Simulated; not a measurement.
Base system: CdS in the wurtzite structure (space group P6_3mc, No. 186; a = 4.196 Å, c = 6.830 Å). Axes: x lies along a and z along c of the hexagonal cell.

Computed with an electronic-structure code, PBE, PAW, cutoff 420 eV, without spin-orbit coupling.

For the base:

| Property | Result |
|---|---|
| Electron mass | 0.12 mₑ along c, 0.13 mₑ across (at Γ) |
| Valence-band top at Γ | 0.00, 0.00, -0.04 eV |
| Pressure | 0.00 GPa |

It is then changed as follows: tensor shear ε_xz = −0.80 % (engineering shear γ = -0.0160), atoms relaxed at fixed cell.

**Question.** Estimate the effect on the electron mass, valence-band top at Γ, energy relative to the base and pressure.

**Answer.** The electron mass becomes 0.12 mₑ along z, 0.13 mₑ across (at Γ) (base: 0.12 mₑ along c, 0.13 mₑ across (at Γ)); the valence-band top at Γ (three highest levels, from the VBM) goes from 0.00, 0.00, -0.04 eV to 0.00, -0.01, -0.06 eV; the energy rises by 0.3 meV/atom; the pressure (mean of the normal stresses, compression positive) is still 0.00 GPa.

The levels and masses belong to the bands next to the band gap. The cells carry an imposed strain or load. Effective masses come from finite differences of ±0.01 Å⁻¹. Stability against distortions was not tested.
